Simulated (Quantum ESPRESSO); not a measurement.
# Sensitivity of a calculation on Ga3Sn (Pm-3m, 4 atoms in the cell) to its settings

```
CELL_PARAMETERS angstrom
      4.37524     0.00000     0.00000
      0.00000     4.37524     0.00000
      0.00000     0.00000     4.37524
ATOMIC_POSITIONS crystal
  Ga 0.00000 0.50000 0.50000
  Ga 0.50000 0.00000 0.50000
  Ga 0.50000 0.50000 0.00000
  Sn 0.00000 0.00000 0.00000
```

Base run A: PBEsol, GBRV 1.5 ultrasoft (PBESOL) pseudopotentials in Quantum ESPRESSO, self-consistent single point.

Its settings: ecutwfc = 50 Ry; ecutrho = 250 Ry; occupations = smearing; smearing = fermi-dirac; degauss = 0.0073499 Ry; potentials = {Ga: ga_pbesol_v1.4.uspp.F.UPF, Sn: sn_pbesol_v1.4.uspp.F.UPF}; K_POINTS = automatic 6 6 6 0 0 0; conv_thr = 1e-10 Ry.

The starting cell comes from a database of computed structures (which also holds hypothetical and non-ambient phases and stackings), without a prior relaxation at this level.

ΔF is the free energy per atom less that of run A. A dash stands where there is no value to compare (another energy zero or no entropy term, no result, no spin, no clean gap, or a mesh too coarse for one). Total energies depend on the potentials, the functional and any Hubbard or dispersion term, so they are compared only between runs that share all of them.

Run H samples the zone with one k-point, far too few for so small a cell. No run tests a mesh denser than 6 6 6, so the few meV/atom between smearing and tetrahedra (K) can come from the mesh. The pressures at 50 Ry also hold a Pulay error from the finite plane-wave basis: on compression (G) the free energy falls by less than they imply. Part of the pressure change in J, which has a higher cutoff, can come from this.

Runs:
- B: conv_thr: 1e-10 Ry → 7.3e-14 Ry
- C: ecutrho: 250 Ry → 600 Ry
- D: nosym: default → true
- E: vdw_corr: default → grimme-d3; dftd3_version: default → 4; dftd3_threebody: default → false [PBEsol-D3(BJ)]
- F: degauss: 0.0073499 Ry → 0.0147 Ry
- G: lattice scaled by 0.985
- H: K_POINTS: automatic 6 6 6 0 0 0 → automatic 1 1 1 0 0 0
- I: mixing_ndim: default → 20
- J: ecutwfc: 50 Ry → 70 Ry; ecutrho: 250 Ry → 560 Ry; pseudopotentials: {Ga: ga_pbesol_v1.4.uspp.F.UPF, Sn: sn_pbesol_v1.4.uspp.F.UPF} → {Ga: Ga.pbe-dn-kjpaw_psl.1.0.0.UPF, Sn: Sn_pbe_v1.uspp.F.UPF}; input_dft: default → pbesol
- K: occupations: smearing → tetrahedra; smearing: fermi-dirac → default; degauss: 0.0073499 Ry → default

```json
[
 {"run": "A", "ΔF (meV/atom)": "0.00", "pressure (GPa)": "-2.78", "k-points": "20", "valence electrons": "71"},
 {"run": "B", "ΔF (meV/atom)": "0.00", "pressure (GPa)": "-2.78", "k-points": "20", "valence electrons": "71"},
 {"run": "C", "ΔF (meV/atom)": "-0.06", "pressure (GPa)": "-2.78", "k-points": "20", "valence electrons": "71"},
 {"run": "D", "ΔF (meV/atom)": "0.00", "pressure (GPa)": "-2.77", "k-points": "112", "valence electrons": "71"},
 {"run": "E", "ΔF (meV/atom)": "–", "pressure (GPa)": "-5.31", "k-points": "20", "valence electrons": "71"},
 {"run": "F", "ΔF (meV/atom)": "-25.9", "pressure (GPa)": "-2.60", "k-points": "20", "valence electrons": "71"},
 {"run": "G", "ΔF (meV/atom)": "-4.0", "pressure (GPa)": "-0.54", "k-points": "20", "valence electrons": "71"},
 {"run": "H", "ΔF (meV/atom)": "789.3", "pressure (GPa)": "9.37", "k-points": "1", "valence electrons": "71"},
 {"run": "I", "ΔF (meV/atom)": "0.00", "pressure (GPa)": "-2.78", "k-points": "20", "valence electrons": "71"},
 {"run": "J", "ΔF (meV/atom)": "–", "pressure (GPa)": "-1.94", "k-points": "20", "valence electrons": "53"},
 {"run": "K", "ΔF (meV/atom)": "1.69", "pressure (GPa)": "-2.66", "k-points": "20", "valence electrons": "71"}
]
```

Run H against A: The free energy goes up by 789 meV/atom and the pressure goes from -2.78 to 9.37 GPa.

Run B against A: The free energy stays essentially unchanged (within 1 meV/atom) and the pressure stays at -2.78 GPa.
